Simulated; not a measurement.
Base system: ZrC in the rock salt structure (space group Fm-3m, No. 225; relaxed with 0.1 eV smearing).

```
ZrC
1.0
    0.00000     2.35441     2.35441
    2.35441     0.00000     2.35441
    2.35441     2.35441     0.00000
Zr C
1 1
Cartesian
  0.00000   0.00000   0.00000
  2.35441   2.35441   2.35441
```

Cartesian axes are those of the cell as printed.

The values are results of PBE, PAW, 420 eV (without spin-orbit coupling), not measurements.

Strains are applied to the cell and any free atomic positions relax.

One change was made to it. Results:

| quantity | base | after |
|---|---|---|
| energy relative to the base (free energy F) | 0 meV/atom | +11 meV/atom |
| pressure (mean of the normal stresses, compression positive) | 0.0 GPa | -5.0 GPa |

### Question
What was done to the base?
A) uniaxial strain ε_zz = −1.50 %
B) uniaxial strain ε_zz = −2.00 %
C) uniaxial strain ε_zz = +2.50 %
D) uniaxial strain ε_zz = +1.50 %

### Answer
C, uniaxial strain ε_zz = +2.50 %. For comparison, the energy relative to the base in the other runs: uniaxial strain ε_zz = −1.50 % gives +4.5 meV/atom; uniaxial strain ε_zz = +1.50 % gives +4.0 meV/atom; uniaxial strain ε_zz = −2.00 % gives +8.1 meV/atom.

No phonon test of stability was made. All final runs are without spin polarisation.
